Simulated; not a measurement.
A calculation on HfSiO₄ (I4₁/amd, No. 141, 12 atoms in the cell; start COD 9000852) returned lattice constant a 6.584 Å, lattice parameter c 5.966 Å, cohesive energy 7.51 eV/atom.

Problem. Which level of theory produced these numbers?
A. LDA
B. PBE-D3(BJ)
C. r²SCAN
D. PBEsol

Solution. D, PBEsol

The others give: r²SCAN 6.582 Å, 5.972 Å, 7.19 eV/atom; PBE-D3(BJ) 6.608 Å, 5.997 Å, 7.25 eV/atom; LDA 6.524 Å, 5.923 Å, 8.23 eV/atom.

Unless a cell is named, each level is at its own relaxed cell (LDA 10.50, PBE-D3(BJ) 10.91, PBEsol 10.78, r²SCAN 10.78 Å³/atom).

Caveats: the relaxation could not lower the start's symmetry, so the cell can be a saddle point above a distorted one (r²SCAN, PBE-D3(BJ), LDA, PBEsol). The program's density-functional and Hartree–Fock values are scalar-relativistic unless marked +SOC, with PAW data made under PBE.
